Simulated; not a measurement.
The parent structure is LiCl in the rock salt structure (space group Fm-3m, No. 225; a = 5.0642 Å). Axes: x, y, z lie along the cube axes.

Now apply this change: compressive biaxial strain of 2.50 % in the plane normal to [001], as in epitaxy on a mismatched substrate; the out-of-plane cell vector and the atoms relax.

Computed with PBEsol (PAW; 420 eV plane waves; no SOC).

**Question.** Give the band edges at the high-symmetry points of the new zone, measured from its valence-band maximum.

**Answer.** 
```json
[
 {"point": "Γ", "valence edge (eV)": "0.00", "conduction edge (eV)": "6.48"},
 {"point": "X", "valence edge (eV)": "-1.23", "conduction edge (eV)": "7.76"},
 {"point": "P", "valence edge (eV)": "-1.19", "conduction edge (eV)": "9.43"},
 {"point": "N", "valence edge (eV)": "-0.30", "conduction edge (eV)": "6.53"},
 {"point": "M", "valence edge (eV)": "-1.23", "conduction edge (eV)": "7.88"},
 {"point": "S", "valence edge (eV)": "-0.88", "conduction edge (eV)": "7.97"},
 {"point": "S₀", "valence edge (eV)": "-0.88", "conduction edge (eV)": "7.97"},
 {"point": "R", "valence edge (eV)": "-1.34", "conduction edge (eV)": "9.43"},
 {"point": "G", "valence edge (eV)": "-1.34", "conduction edge (eV)": "9.43"}
]
```

The gap is 6.48 eV, direct at Γ.

No phonon test of stability was made. Labels are those of the standard path for the cell's own space group.
